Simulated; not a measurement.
The parent structure is KTlS₂ (space group R-3m, No. 166; a hypothetical phase, not in the database extracts checked).

```
CELL_PARAMETERS angstrom
      1.99193     1.15004     7.23582
     -1.99193     1.15004     7.23582
      0.00000    -2.30008     7.23582
ATOMIC_POSITIONS crystal
  Tl 0.00000 0.00000 0.00000
  K  0.50000 0.50000 0.50000
  S  0.26570 0.26570 0.26570
  S  0.73430 0.73430 0.73430
```

Cartesian axes are those of the cell as printed.

Level of theory: PBEsol, PAW, 420 eV (spin-orbit coupling left out).

The change: every lattice vector is shortened by 1.13 %; the atoms relax in the strained cell.

Question: Predict the stress tensor and what it implies for the stiffness.

Answer: Stress of the strained cell less that of the base (GPa, compression positive):
```
   1.62    0.00    0.00
   0.00    1.62    0.00
   0.00    0.00    1.45
```

Then B = −ΔP/(ΔV/V₀) with ΔV/V₀ = -0.0335 gives secant stiffness values (nonlinear terms included at this strain): B (at held cell shape, above the free-shape value) ≈ 47 GPa.

Stability against distortions was not tested.
